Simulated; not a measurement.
Take HgTe in the zinc blende structure (space group F-43m, No. 216; a = 6.510 Å) as the base.

Structures relaxed with PBEsol, no SOC.

Base:

Simulated powder pattern, Cu Kα, λ = 1.54184 Å (kinematic, ideal powder, no thermal factors, no anomalous dispersion; the 14 strongest lines at most, above 2 %, up to 2θ = 90°):

| 2θ (°) | I/Imax (%) | hkl |
|---|---|---|
| 23.67 | 100 | (111) |
| 27.40 | 5.5 | (200) |
| 39.14 | 78 | (220) |
| 46.25 | 51 | (311) |
| 56.55 | 13 | (400) |
| 62.16 | 21 | (331) |
| 63.96 | 2.4 | (420) |
| 70.92 | 27 | (422) |
| 75.96 | 16 | (511) |
| 84.12 | 8.9 | (440) |
| 88.95 | 17 | (531) |

One thing is altered: the cell is scaled by 0.9700 in all directions, atoms relaxed at fixed cell.

Question: How do the reflections move or split?

Answer: 
Simulated powder pattern, Cu Kα, λ = 1.54184 Å (kinematic, ideal powder, no thermal factors, no anomalous dispersion; the 14 strongest lines at most, above 2 %, up to 2θ = 90°):

```tsv
2θ (°)	I/Imax (%)	hkl
24.42	100	(111)
28.27	5.5	(200)
40.40	77	(220)
47.77	50	(311)
58.46	13	(400)
64.30	21	(331)
66.18	2.3	(420)
73.47	27	(422)
78.75	16	(333)
87.36	8.9	(440)
```

The indices refer to the base's conventional cell; one index is shown for lines that coincide.

The cells carry an imposed strain or load. No phonon test of stability was made. The final runs are not spin-polarised.
